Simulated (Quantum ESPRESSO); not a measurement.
Worked example: self-consistent single point of Al3Sc (Pm-3m, 4 atoms in the cell) in Quantum ESPRESSO

Method of the run: PBE, GBRV 1.5 ultrasoft (PBE) pseudopotentials (plane waves; Quantum ESPRESSO).

Input:

```fortran
&CONTROL
  calculation = 'scf'
  outdir = './tmp/'
  pseudo_dir = './'
  verbosity = 'high'
  tprnfor = .true.
  tstress = .true.
/
&SYSTEM
  ibrav = 1
  celldm(1) = 7.877266659
  nat = 4
  ntyp = 2
  ecutwfc = 50
  ecutrho = 400
  occupations = 'smearing'
  smearing = 'marzari-vanderbilt'
  degauss = 0.0099958
/
&ELECTRONS
  conv_thr = 1.0d-10
/
ATOMIC_SPECIES
Sc    44.9559  sc_pbe_v1.uspp.F.UPF
Al    26.9815  al_pbe_v1.uspp.F.UPF
ATOMIC_POSITIONS {angstrom}
Sc    0.000000000    0.000000000    0.000000000
Al    0.000000000    2.084235000    2.084235000
Al    2.084235000    0.000000000    2.084235000
Al    2.084235000    2.084235000    0.000000000
K_POINTS {automatic}
6 6 6  0 0 0
```

Log, with long lists cut:

```
     G-vector sticks info
     --------------------
     sticks:   dense  smooth     PW     G-vecs:    dense   smooth      PW
     Sum        1977     989    293                65867    23439    3887

     bravais-lattice index     =            1
     lattice parameter (alat)  =       7.8773  a.u.
     unit-cell volume          =     488.7949 (a.u.)^3
     number of atoms/cell      =            4
     number of atomic types    =            2
     number of electrons       =        20.00
     number of Kohn-Sham states=           14
     kinetic-energy cutoff     =      50.0000  Ry
     charge density cutoff     =     400.0000  Ry
     scf convergence threshold =      1.0E-10
     mixing beta               =       0.7000
     number of iterations used =            8  plain     mixing
     Exchange-correlation= SLA  PW   PBE  PBE
                           (   1   4   3   4   0   0   0)

     crystal axes: (cart. coord. in units of alat)
               a(1) = (   1.000000   0.000000   0.000000 )
               a(2) = (   0.000000   1.000000   0.000000 )
               a(3) = (   0.000000   0.000000   1.000000 )

     reciprocal axes: (cart. coord. in units 2 pi/alat)
               b(1) = (  1.000000  0.000000  0.000000 )
               b(2) = (  0.000000  1.000000  0.000000 )
               b(3) = (  0.000000  0.000000  1.000000 )

     ./sc_pbe_v1.uspp.F.UPF
     Pseudo is Ultrasoft + core correction, Zval = 11.0
     Using radial grid of  849 points,  6 beta functions with:
     Q(r) pseudized with  6 coefficients,  rinner =    1.200   1.200   1.200
                                                       1.200   1.200

     ./al_pbe_v1.uspp.F.UPF
     Pseudo is Ultrasoft + core correction, Zval =  3.0
     Using radial grid of  893 points,  3 beta functions with:
     Q(r) pseudized with  8 coefficients,  rinner =    0.900   0.900   0.900
                                                       0.900   0.900

     atomic species   valence    mass     pseudopotential
     Sc               11.00    44.95590     Sc( 1.00)
     Al                3.00    26.98150     Al( 1.00)

     48 Sym. Ops., with inversion, found

     point group O_h (m-3m)
     there are 10 classes
   Cartesian axes

     site n.     atom                  positions (alat units)
         1        Sc     tau(   1) = (   0.0000000   0.0000000   0.0000000  )
         2        Al     tau(   2) = (   0.0000000   0.5000000   0.5000000  )
         3        Al     tau(   3) = (   0.5000000   0.0000000   0.5000000  )
         4        Al     tau(   4) = (   0.5000000   0.5000000   0.0000000  )

   Crystallographic axes

     site n.     atom                  positions (cryst. coord.)
         1        Sc     tau(   1) = (  0.0000000  0.0000000  0.0000000  )
         2        Al     tau(   2) = (  0.0000000  0.5000000  0.5000000  )
         3        Al     tau(   3) = (  0.5000000  0.0000000  0.5000000  )
         4        Al     tau(   4) = (  0.5000000  0.5000000  0.0000000  )

     number of k points=    20  Marzari-Vanderbilt smearing, width (Ry)=  0.0100
                       cart. coord. in units 2pi/alat
        k(    1) = (   0.0000000   0.0000000   0.0000000), wk =   0.0092593
        k(    2) = (   0.0000000   0.0000000   0.1666667), wk =   0.0555556
        k(    3) = (   0.0000000   0.0000000   0.3333333), wk =   0.0555556
   [... 17 lines left out ...]

     Dense  grid:    65867 G-vectors     FFT dimensions: (  54,  54,  54)

     Smooth grid:    23439 G-vectors     FFT dimensions: (  36,  36,  36)

     Initial potential from superposition of free atoms

     starting charge      19.9902, renormalised to      20.0000

     Self-consistent Calculation

     iteration #  1     ecut=    50.00 Ry     beta= 0.70
     Davidson diagonalization with overlap

---- Real-time Memory Report at c_bands before calling an iterative solver
           254 MiB given to the printing process from OS
            52 MiB allocation reported by mallinfo(arena+hblkhd)
------------------
     ethr =  1.00E-02,  avg # of iterations =  2.0

     Threshold (ethr) on eigenvalues was too large:
     Diagonalizing with lowered threshold

     Davidson diagonalization with overlap

---- Real-time Memory Report at c_bands before calling an iterative solver
           269 MiB given to the printing process from OS
            69 MiB allocation reported by mallinfo(arena+hblkhd)
------------------
     ethr =  2.08E-04,  avg # of iterations =  3.7

     total energy              =    -114.57011997 Ry
     estimated scf accuracy    <       0.03916693 Ry

     iteration #  2     ecut=    50.00 Ry     beta= 0.70
     Davidson diagonalization with overlap

---- Real-time Memory Report at c_bands before calling an iterative solver
           276 MiB given to the printing process from OS
            74 MiB allocation reported by mallinfo(arena+hblkhd)
------------------
     ethr =  1.96E-04,  avg # of iterations =  4.2

     total energy              =    -114.57097558 Ry
     estimated scf accuracy    <       0.02394977 Ry

     iteration #  3     ecut=    50.00 Ry     beta= 0.70
     Davidson diagonalization with overlap

---- Real-time Memory Report at c_bands before calling an iterative solver
           277 MiB given to the printing process from OS
            75 MiB allocation reported by mallinfo(arena+hblkhd)
------------------
     ethr =  1.20E-04,  avg # of iterations =  3.7

     total energy              =    -114.57683891 Ry
     estimated scf accuracy    <       0.00624614 Ry

   [... 7 blocks of this kind left out ...]

     iteration # 11     ecut=    50.00 Ry     beta= 0.70
     Davidson diagonalization with overlap

---- Real-time Memory Report at c_bands before calling an iterative solver
           285 MiB given to the printing process from OS
            80 MiB allocation reported by mallinfo(arena+hblkhd)
------------------
     ethr =  1.35E-10,  avg # of iterations =  2.6

     total energy              =    -114.57818440 Ry
     estimated scf accuracy    <          4.5E-09 Ry

     iteration # 12     ecut=    50.00 Ry     beta= 0.70
     Davidson diagonalization with overlap

---- Real-time Memory Report at c_bands before calling an iterative solver
           285 MiB given to the printing process from OS
            80 MiB allocation reported by mallinfo(arena+hblkhd)
------------------
     ethr =  2.23E-11,  avg # of iterations =  3.9

     End of self-consistent calculation

          k = 0.0000 0.0000 0.0000 (  2945 PWs)   bands (ev):

   -40.6117 -19.2911 -19.2911 -19.2911  -1.1628   6.0250   6.0250   6.7841
     6.7841   6.7841   9.8602   9.8602   9.8602   9.8928

     occupation numbers
     1.0000   1.0000   1.0000   1.0000   1.0000   1.0000   1.0000   1.0000
     1.0000   1.0000   0.0000   0.0000   0.0000   0.0000

          k = 0.0000 0.0000 0.1667 (  2910 PWs)   bands (ev):

   -40.6114 -19.2972 -19.2906 -19.2906  -0.9195   4.4986   6.2227   6.8279
     6.8279   7.7632   9.7201   9.7201   9.9280  10.7473

     occupation numbers
     1.0000   1.0000   1.0000   1.0000   1.0000   1.0000   1.0000   1.0000
     1.0000   1.0000   0.0000   0.0000   0.0000   0.0000

   [... 18 blocks of this kind left out ...]

     the Fermi energy is     8.7016 ev

!    total energy              =    -114.57818440 Ry
     estimated scf accuracy    <          8.8E-11 Ry
     smearing contrib. (-TS)   =      -0.00085475 Ry
     internal energy E=F+TS    =    -114.57732965 Ry

     The total energy is F=E-TS. E is the sum of the following terms:
     one-electron contribution =     -45.45974697 Ry
     hartree contribution      =      29.08003151 Ry
     xc contribution           =     -26.25445453 Ry
     ewald contribution        =     -71.94315966 Ry

     convergence has been achieved in  12 iterations

     Forces acting on atoms (cartesian axes, Ry/au):

     atom    1 type  1   force =     0.00000000    0.00000000    0.00000000
   [... zero for the other atoms too ...]

     Total force =     0.000000     Total SCF correction =     0.000000

          total   stress  (Ry/bohr**3)                   (kbar)     P=      -36.70
  -0.00024946   0.00000000   0.00000000          -36.70        0.00        0.00
   0.00000000  -0.00024946   0.00000000            0.00      -36.70        0.00
   0.00000000   0.00000000  -0.00024946            0.00        0.00      -36.70

   JOB DONE.
```

The run converged in 12 iterations.

The starting cell has typed, rounded lattice constants, without a prior relaxation at this level. Its lattice was rescaled by a random factor within 2.5 % of one. With a pressure of about -4 GPa the cell is away from its equilibrium volume at this level.

Cost on one core of a shared machine: roughly 20 s.
